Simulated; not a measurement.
**Effect of biaxial strain −2.70 %, plane normal [110], relaxed out of plane on TlI**

Base system: TlI in the CsCl type structure (space group Pm-3m, No. 221; a = 4.245 Å; a model cell). Axes: x, y, z lie along the cube axes.

One thing is altered: biaxial strain −2.70 %, plane normal [110], relaxed out of plane (Cartesian); in-plane vectors clamped, the third vector and the atoms free.

Computed with an electronic-structure code, r2SCAN, PAW, cutoff 500 eV, scalar-relativistic without spin-orbit coupling. k-mesh 8×8×8 (Γ-centred); smearing 0.05 eV (Fermi–Dirac).

```tsv
quantity	base	changed	shift
volume per atom	38.25 Å³	37.13 Å³	-1.12 Å³
space group	Pm-3m (No. 221)	Cmmm (No. 65)	–
energy relative to the base (free energy F)	0 meV/atom	+6.3 meV/atom	+6.3 meV/atom
pressure (mean of the normal stresses, compression positive)	-0.01 GPa	0.71 GPa	+0.72 GPa
band gap	2.08 eV	1.86 eV	-0.22 eV
gap character	–	indirect, k = (0.125, 3/8, 0.125) in the run's primitive reciprocal basis → T	–
smallest direct gap	2.48 eV	2.37 eV	-0.11 eV
electron mass	–	0.34 mₑ out of plane, 0.27 mₑ in plane (at R)	–
out-of-plane strain	–	+2.52 %	–
ratio −ε⊥/ε∥	–	0.93	–
```

With I and Tl present, leaving out spin-orbit coupling can change the band edges. Masses are band curvatures over ±0.01 Å⁻¹ around the edge. Stability against distortions was not tested. k-point labels follow each cell's own Brillouin zone.
